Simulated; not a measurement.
A structure of (CdS)4/(CdSe)2 wurtzite (11-20) superlattice on CdS off equilibrium:

```yaml
crystal:
  lattice:
    - [7.26807, 0.00000, 0.00000]
    - [0.00000, 6.82890, 0.00000]
    - [0.00000, 0.00000, 12.90001]
  atoms:
    - { symbol: Cd, position: [0.00000, 0.00000, 0.00000] }
    - { symbol: S, position: [0.00000, 0.37600, 0.00000] }
    - { symbol: Cd, position: [0.66667, 0.50000, 0.00000] }
    - { symbol: S, position: [0.66667, 0.87600, 0.00000] }
    - { symbol: Cd, position: [0.50000, 0.00000, 0.16265] }
    - { symbol: S, position: [0.50000, 0.37600, 0.16265] }
    - { symbol: Cd, position: [0.16667, 0.50000, 0.16265] }
    - { symbol: S, position: [0.16667, 0.87600, 0.16265] }
    - { symbol: Cd, position: [0.00000, 0.00000, 0.32531] }
    - { symbol: S, position: [0.00000, 0.37600, 0.32531] }
    - { symbol: Cd, position: [0.66667, 0.50000, 0.32531] }
    - { symbol: S, position: [0.66667, 0.87600, 0.32531] }
    - { symbol: Cd, position: [0.50000, 0.00000, 0.48796] }
    - { symbol: S, position: [0.50000, 0.37600, 0.48796] }
    - { symbol: Cd, position: [0.16667, 0.50000, 0.48796] }
    - { symbol: S, position: [0.16667, 0.87600, 0.48796] }
    - { symbol: Cd, position: [0.00000, 0.00000, 0.65664] }
    - { symbol: Se, position: [0.00000, 0.37600, 0.65664] }
    - { symbol: Cd, position: [0.66667, 0.50000, 0.65664] }
    - { symbol: Se, position: [0.66667, 0.87600, 0.65664] }
    - { symbol: Cd, position: [0.50000, 0.00000, 0.83133] }
    - { symbol: Se, position: [0.50000, 0.37600, 0.83133] }
    - { symbol: Cd, position: [0.16667, 0.50000, 0.83133] }
    - { symbol: Se, position: [0.16667, 0.87600, 0.83133] }
```

Calculation: PBE (plane waves to 420 eV, PAW). No spin–orbit coupling. Its k-point mesh 4×4×2, Fermi–Dirac width 0.01 eV.

Problem. What forces act on the atoms (eV/Å, in the order given), and what is the pressure?

Solution. 
```csv
atom,Fx,Fy,Fz
Cd1,-0.159,0.093,0.227
S2,0.064,0.059,-0.199
Cd3,0.159,0.093,0.227
S4,-0.064,0.059,-0.199
Cd5,0.000,-0.016,-0.015
S6,-0.004,0.016,-0.003
Cd7,0.000,-0.016,-0.015
S8,0.004,0.016,-0.003
Cd9,0.000,-0.016,0.015
S10,-0.004,0.016,0.003
Cd11,0.000,-0.016,0.015
S12,0.004,0.016,0.003
Cd13,-0.159,0.093,-0.227
S14,0.064,0.059,0.199
Cd15,0.159,0.093,-0.227
S16,-0.064,0.059,0.199
Cd17,0.556,-0.399,-0.213
Se18,0.438,0.247,0.229
Cd19,-0.556,-0.399,-0.213
Se20,-0.438,0.247,0.229
Cd21,0.556,-0.399,0.213
Se22,0.438,0.247,-0.229
Cd23,-0.556,-0.399,0.213
Se24,-0.438,0.247,-0.229
```

Pressure: 1.25 GPa.
